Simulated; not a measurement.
Band offset of InP/Al0.5In0.5As (001) on InP by the potential line-up, from a (001) superlattice of 6 double layers of InP and 6 of Al0.5In0.5As (both in the zinc blende type), in-plane lattice that of InP; the cell holds In36P24Al12As24 (the alloy is one fixed pattern in a 16-atom cell, repeated, and so ordered). Offsets are the edge of Al0.5In0.5As less that of InP.

Values marked by level come from PBE (plane waves to 420 eV, PAW); HSE06 (plane waves to 420 eV, PAW). Geometries and values that name no level are of the first. Scalar-relativistic, without spin–orbit coupling; PBE gaps are too small against experiment. Its k-point mesh 4×4×1, Fermi–Dirac width 0.01 eV. HSE06 ran on meshes of its own (5×5×4, 2×2×3); its edges and gaps are taken over the mesh and over extra points off it, mostly where PBE has its edges.

```
quantity (eV)                                          InP  Al0.5In0.5As
---------------------------------------------------  -----  ------------
valence edge over the bulk's mean potential (HSE06)  2.807         1.103
conduction edge over the same (HSE06)                3.991         2.360
```

In the superlattice the mean electrostatic potential energy in Al0.5In0.5As lies +1.818 eV against that in InP (PBE).

Question: Work out the offsets and the type of alignment.

Answer: Valence: 1.103 − (2.807) + (+1.818) = +0.11 eV. Conduction: 2.360 − (3.991) + (+1.818) = +0.19 eV. The junction is type II (staggered).
